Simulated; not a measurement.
Structure of silicon, Li on a Si site (periodic cell): The frame is taken from a snapshot of dynamics held at 500 K (mean kinetic temperature of the stretch 482 K), run with the CHGNet potential and a short-range wall. The name is that of the starting crystal, which the dynamics can distort; the cell is held at a set size, which can lie a per cent or two off the relaxed lattice, and any defect was built in by hand and is neutral. The stretch lasted under a few ps.

```yaml
crystal:
  lattice:
    - [11.10349, 0.00000, 0.00000]
    - [0.00000, 11.10349, 0.00000]
    - [0.00000, 0.00000, 11.10349]
  atoms:
    - { symbol: Si, position: [0.99312, 0.99527, 0.24036] }
    - { symbol: Si, position: [0.12255, 0.37939, 0.15029] }
    - { symbol: Si, position: [0.99411, 0.27379, 0.01362] }
    - { symbol: Si, position: [0.12675, 0.12973, 0.37562] }
    - { symbol: Si, position: [0.24514, 0.98923, 0.00091] }
    - { symbol: Si, position: [0.37230, 0.39170, 0.37923] }
    - { symbol: Si, position: [0.27456, 0.23785, 0.26811] }
    - { symbol: Si, position: [0.38218, 0.11311, 0.12890] }
    - { symbol: Si, position: [0.01388, 0.02013, 0.75442] }
    - { symbol: Si, position: [0.12027, 0.38338, 0.61780] }
    - { symbol: Si, position: [0.00133, 0.25679, 0.48663] }
    - { symbol: Si, position: [0.11753, 0.12837, 0.87733] }
    - { symbol: Si, position: [0.25193, 0.01515, 0.51770] }
    - { symbol: Si, position: [0.37166, 0.36984, 0.89438] }
    - { symbol: Si, position: [0.25409, 0.26159, 0.75088] }
    - { symbol: Si, position: [0.38167, 0.12891, 0.64347] }
    - { symbol: Si, position: [0.99013, 0.50882, 0.23731] }
    - { symbol: Si, position: [0.10776, 0.86284, 0.10867] }
    - { symbol: Si, position: [0.00018, 0.72666, 0.00697] }
    - { symbol: Si, position: [0.11299, 0.63686, 0.36368] }
    - { symbol: Si, position: [0.24158, 0.49817, 0.01065] }
    - { symbol: Si, position: [0.37555, 0.87491, 0.39183] }
    - { symbol: Si, position: [0.25578, 0.77516, 0.24121] }
    - { symbol: Si, position: [0.37917, 0.61626, 0.12569] }
    - { symbol: Si, position: [0.98999, 0.50135, 0.73819] }
    - { symbol: Si, position: [0.11984, 0.88162, 0.61268] }
    - { symbol: Si, position: [0.98559, 0.75950, 0.49640] }
    - { symbol: Si, position: [0.11497, 0.61260, 0.88345] }
    - { symbol: Si, position: [0.23927, 0.51743, 0.49021] }
    - { symbol: Si, position: [0.36091, 0.86860, 0.87001] }
    - { symbol: Si, position: [0.23651, 0.74968, 0.74942] }
    - { symbol: Si, position: [0.38263, 0.63118, 0.63159] }
    - { symbol: Si, position: [0.52561, 0.99398, 0.26690] }
    - { symbol: Si, position: [0.64243, 0.36152, 0.11377] }
    - { symbol: Si, position: [0.48807, 0.25020, 0.00765] }
    - { symbol: Si, position: [0.63002, 0.12976, 0.36356] }
    - { symbol: Si, position: [0.76387, 0.96413, 0.02165] }
    - { symbol: Si, position: [0.85696, 0.36123, 0.38604] }
    - { symbol: Si, position: [0.75724, 0.24575, 0.24097] }
    - { symbol: Si, position: [0.87901, 0.12963, 0.11139] }
    - { symbol: Si, position: [0.48957, 0.99922, 0.74087] }
    - { symbol: Si, position: [0.63891, 0.37630, 0.62514] }
    - { symbol: Si, position: [0.49761, 0.26619, 0.49629] }
    - { symbol: Li, position: [0.66334, 0.12358, 0.91331] }
    - { symbol: Si, position: [0.74068, 0.00897, 0.48983] }
    - { symbol: Si, position: [0.88506, 0.36274, 0.86948] }
    - { symbol: Si, position: [0.78003, 0.23833, 0.73333] }
    - { symbol: Si, position: [0.88562, 0.12386, 0.60125] }
    - { symbol: Si, position: [0.51807, 0.49236, 0.25030] }
    - { symbol: Si, position: [0.60916, 0.86503, 0.13348] }
    - { symbol: Si, position: [0.51401, 0.74996, 0.99469] }
    - { symbol: Si, position: [0.62389, 0.63413, 0.37343] }
    - { symbol: Si, position: [0.75101, 0.48619, 0.98049] }
    - { symbol: Si, position: [0.87377, 0.87646, 0.36473] }
    - { symbol: Si, position: [0.74452, 0.75163, 0.25024] }
    - { symbol: Si, position: [0.85283, 0.61635, 0.13180] }
    - { symbol: Si, position: [0.50820, 0.49155, 0.75809] }
    - { symbol: Si, position: [0.61792, 0.87507, 0.63569] }
    - { symbol: Si, position: [0.49961, 0.74596, 0.50410] }
    - { symbol: Si, position: [0.63643, 0.61743, 0.85962] }
    - { symbol: Si, position: [0.74200, 0.50711, 0.50079] }
    - { symbol: Si, position: [0.88995, 0.85376, 0.87244] }
    - { symbol: Si, position: [0.74492, 0.76527, 0.75126] }
    - { symbol: Si, position: [0.86215, 0.63975, 0.62870] }
```

Level of theory: PBE, scalar-relativistic without spin-orbit coupling (plane waves to 420 eV, PAW). Sampling: a 2×2×2 Γ-centred mesh; Fermi-Dirac width 0.02 eV; collinear spin, started from a total moment of 1 μB (at the end a net moment of 1.0 μB).

Problem. What static pressure (without the ions' kinetic part) does the frame have on this sampling and cutoff?

Solution. -23.4 kbar

Problem. What forces act on the atoms?

Solution. 
```json
[
 {"atom": "Si1", "Fx": "0.92", "Fy": "0.73", "Fz": "-0.25"},
 {"atom": "Si2", "Fx": "1.23", "Fy": "-0.91", "Fz": "-0.87"},
 {"atom": "Si3", "Fx": "1.77", "Fy": "-1.61", "Fz": "-0.25"},
 {"atom": "Si4", "Fx": "0.24", "Fy": "-0.88", "Fz": "-0.27"},
 {"atom": "Si5", "Fx": "-0.32", "Fy": "0.86", "Fz": "-0.17"},
 {"atom": "Si6", "Fx": "0.55", "Fy": "-0.33", "Fz": "-0.33"},
 {"atom": "Si7", "Fx": "-1.28", "Fy": "0.73", "Fz": "-0.82"},
 {"atom": "Si8", "Fx": "0.06", "Fy": "-0.43", "Fz": "0.45"},
 {"atom": "Si9", "Fx": "-2.27", "Fy": "-2.85", "Fz": "-2.19"},
 {"atom": "Si10", "Fx": "0.57", "Fy": "-0.12", "Fz": "-0.22"},
 {"atom": "Si11", "Fx": "0.64", "Fy": "-0.22", "Fz": "0.66"},
 {"atom": "Si12", "Fx": "2.05", "Fy": "2.17", "Fz": "1.94"},
 {"atom": "Si13", "Fx": "0.05", "Fy": "-0.57", "Fz": "-1.20"},
 {"atom": "Si14", "Fx": "-0.22", "Fy": "1.24", "Fz": "-1.10"},
 {"atom": "Si15", "Fx": "-0.92", "Fy": "-0.42", "Fz": "0.46"},
 {"atom": "Si16", "Fx": "-0.72", "Fy": "2.09", "Fz": "-2.07"},
 {"atom": "Si17", "Fx": "-0.29", "Fy": "-0.67", "Fz": "2.39"},
 {"atom": "Si18", "Fx": "1.40", "Fy": "1.59", "Fz": "1.43"},
 {"atom": "Si19", "Fx": "-1.81", "Fy": "-0.31", "Fz": "-0.32"},
 {"atom": "Si20", "Fx": "0.36", "Fy": "0.66", "Fz": "-0.07"},
 {"atom": "Si21", "Fx": "0.23", "Fy": "-0.29", "Fz": "0.03"},
 {"atom": "Si22", "Fx": "0.04", "Fy": "1.33", "Fz": "-0.56"},
 {"atom": "Si23", "Fx": "-0.39", "Fy": "-1.83", "Fz": "0.31"},
 {"atom": "Si24", "Fx": "0.49", "Fy": "1.07", "Fz": "0.11"},
 {"atom": "Si25", "Fx": "0.30", "Fy": "0.28", "Fz": "0.89"},
 {"atom": "Si26", "Fx": "0.08", "Fy": "0.00", "Fz": "1.48"},
 {"atom": "Si27", "Fx": "0.79", "Fy": "-0.57", "Fz": "0.03"},
 {"atom": "Si28", "Fx": "0.85", "Fy": "-0.28", "Fz": "-1.44"},
 {"atom": "Si29", "Fx": "0.41", "Fy": "-0.01", "Fz": "0.82"},
 {"atom": "Si30", "Fx": "1.46", "Fy": "0.40", "Fz": "0.29"},
 {"atom": "Si31", "Fx": "-0.11", "Fy": "-0.55", "Fz": "-0.37"},
 {"atom": "Si32", "Fx": "-1.15", "Fy": "-1.16", "Fz": "0.32"},
 {"atom": "Si33", "Fx": "-3.38", "Fy": "-0.64", "Fz": "-0.85"},
 {"atom": "Si34", "Fx": "-1.66", "Fy": "0.62", "Fz": "0.00"},
 {"atom": "Si35", "Fx": "0.95", "Fy": "-0.81", "Fz": "0.46"},
 {"atom": "Si36", "Fx": "-0.03", "Fy": "1.94", "Fz": "1.28"},
 {"atom": "Si37", "Fx": "0.83", "Fy": "-0.09", "Fz": "-0.37"},
 {"atom": "Si38", "Fx": "0.58", "Fy": "2.03", "Fz": "-1.21"},
 {"atom": "Si39", "Fx": "0.12", "Fy": "-0.45", "Fz": "0.26"},
 {"atom": "Si40", "Fx": "-0.50", "Fy": "-1.02", "Fz": "0.65"},
 {"atom": "Si41", "Fx": "0.61", "Fy": "-1.38", "Fz": "2.26"},
 {"atom": "Si42", "Fx": "-0.55", "Fy": "-0.83", "Fz": "0.70"},
 {"atom": "Si43", "Fx": "0.54", "Fy": "-1.06", "Fz": "0.70"},
 {"atom": "Li44", "Fx": "-0.34", "Fy": "0.41", "Fz": "-0.52"},
 {"atom": "Si45", "Fx": "0.84", "Fy": "-1.28", "Fz": "0.79"},
 {"atom": "Si46", "Fx": "-0.70", "Fy": "1.07", "Fz": "-1.10"},
 {"atom": "Si47", "Fx": "-1.50", "Fy": "0.69", "Fz": "0.23"},
 {"atom": "Si48", "Fx": "0.40", "Fy": "-0.62", "Fz": "0.79"},
 {"atom": "Si49", "Fx": "-0.80", "Fy": "0.32", "Fz": "-0.49"},
 {"atom": "Si50", "Fx": "1.72", "Fy": "0.29", "Fz": "-0.26"},
 {"atom": "Si51", "Fx": "-1.89", "Fy": "-1.35", "Fz": "-0.87"},
 {"atom": "Si52", "Fx": "-0.07", "Fy": "-0.92", "Fz": "0.30"},
 {"atom": "Si53", "Fx": "0.37", "Fy": "0.57", "Fz": "0.66"},
 {"atom": "Si54", "Fx": "-1.16", "Fy": "0.62", "Fz": "0.41"},
 {"atom": "Si55", "Fx": "0.03", "Fy": "0.08", "Fz": "0.00"},
 {"atom": "Si56", "Fx": "0.30", "Fy": "0.07", "Fz": "-1.76"},
 {"atom": "Si57", "Fx": "-1.14", "Fy": "-0.28", "Fz": "-0.63"},
 {"atom": "Si58", "Fx": "0.01", "Fy": "1.10", "Fz": "-1.85"},
 {"atom": "Si59", "Fx": "0.26", "Fy": "0.40", "Fz": "0.14"},
 {"atom": "Si60", "Fx": "-0.38", "Fy": "1.01", "Fz": "1.16"},
 {"atom": "Si61", "Fx": "0.58", "Fy": "0.32", "Fz": "-0.17"},
 {"atom": "Si62", "Fx": "0.04", "Fy": "1.87", "Fz": "0.65"},
 {"atom": "Si63", "Fx": "0.54", "Fy": "-1.17", "Fz": "0.35"},
 {"atom": "Si64", "Fx": "0.36", "Fy": "-0.67", "Fz": "-0.79"}
]
```
(forces in eV/Å)
